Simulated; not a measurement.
## Report: WO$_{3}$ (Pm-3m), biaxial stress in the (001) plane

Cell and atoms are relaxed with PBEsol to each stress (compression positive); bands and masses by PBEsol with spin-orbit coupling, rigid bands (plane waves, PAW). Strains are changes of length against the unloaded cell.

```
CELL_PARAMETERS angstrom
      3.79934     0.00000     0.00000
      0.00000     3.79934     0.00000
      0.00000     0.00000     3.79934
ATOMIC_POSITIONS crystal
  W  0.00000 0.00000 0.00000
  O  0.00000 0.00000 0.50000
  O  0.50000 0.00000 0.00000
  O  0.00000 0.50000 0.00000
```

```tsv
stress (GPa)	strain [001] (%)	strain [100] (%)	gap (eV)	mₑ* [001]	mₑ* [100]	mₕ* [001]	mₕ* [100]
-2.00	-0.04	0.30	0.384	0.26	0.27	2.4	1.83
-1.00	-0.02	0.15	0.391	0.26	0.26	2.2	1.91
0	0	0	0.397	0.26	0.26	1.98	1.98
1.00	0.02	-0.14	0.398	0.27	0.26	1.83	2.1
2.00	0.04	-0.28	0.398	0.27	0.26	1.70	2.1
```

[001] is the normal of the loaded plane; [010] strains as [100]. Masses are conductivity masses at 300 K in electron masses.

From the two loads next to zero, find the biaxial modulus and the ratio of out-of-plane to in-plane strain.

Between -1.00 and 1.00 GPa the strain along [100] changes by -0.29 % and that along [001] by 0.04 %. The modulus is 2.00/0.0029 = 690 GPa and the ratio of the strains 0.14 (PBEsol, atoms relaxed). For a cubic (001) plane the ratio is 2C₁₂/C₁₁ and the modulus C₁₁ + C₁₂ − 2C₁₂²/C₁₁, which gives C₁₁ ≈ 650 GPa and C₁₂ ≈ 45 GPa.

How fast does the gap move on either side of zero load?

Under tension, (0.384 − 0.397) eV over -2.00 GPa = 7 meV/GPa, or about -4.3 eV per unit strain; under compression, (0.398 − 0.397) eV over 2.00 GPa = 1 meV/GPa, or about -0.4 eV per unit strain. The two slopes part by 6 meV/GPa; each band edge is resolved to about 0.002 eV, so the gap does shrink under tension, while under compression it hardly moves.

Masses are those of dilute carriers in rigid bands with one relaxation time, without polarons. Third decimals of gaps are kept for the arithmetic. Every relaxation keeps the starting phase (space group P4/mmm under this load), so a transition, a distortion that breaks the symmetry or fracture can't show.

WO3 (Pm-3m) is not the form stable at room temperature and pressure; it is a metastable, high-pressure, high- or low-temperature or hypothetical form.
